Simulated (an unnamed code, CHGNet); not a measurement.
## C11b MoSi2: properties by level of theory

Reference values: lattice constant a 3.205 Å (measured, temperature not stated, not corrected to a static lattice; as tabulated in Pavlosiuk et al. (2022), arXiv:2202.05362); lattice parameter c 7.845 Å (measured, temperature not stated, not corrected to a static lattice; as tabulated in Pavlosiuk et al. (2022), arXiv:2202.05362).

```csv
level (code),lattice constant a (Å),lattice parameter c (Å)
CHGNet 0.3.0 (CHGNet),3.214,7.891
CHGNet-r²SCAN (CHGNet),3.198,7.838
PBEsol (unnamed code),3.190,7.820
revPBE (unnamed code),[?],7.896
r²SCAN (unnamed code),[?],7.818
HSE06 (unnamed code),3.191,7.799
```

Task: Fill in the missing entries.

Result: 
- revPBE (unnamed code), lattice constant a (Å): 3.227
- r²SCAN (unnamed code), lattice constant a (Å): 3.202

Differences from the reference values (errors of the level alone only where the reference is corrected to a static lattice):

```csv
level,lattice constant a (%),lattice parameter c (%)
CHGNet 0.3.0,+0.28,+0.59
CHGNet-r²SCAN,-0.22,-0.09
PBEsol,-0.47,-0.32
revPBE,+0.69,+0.65
r²SCAN,-0.09,-0.34
HSE06,-0.44,-0.59
```

Nearest: lattice constant a, not ranked (reference at room or unstated temperature); lattice parameter c, not ranked (reference at room or unstated temperature).

Machine-learned potentials (CHGNet 0.3.0, CHGNet-r²SCAN) are trained on DFT data, which may include these solids.

Caveats: hybrids on metals are sensitive to the k mesh and can open a false gap (HSE06). The unnamed code's density-functional and Hartree–Fock values are scalar-relativistic unless marked +SOC, with PAW data made under PBE.

Differences are worked out from the printed values.

The computed numbers hold no vibrational or temperature effects.
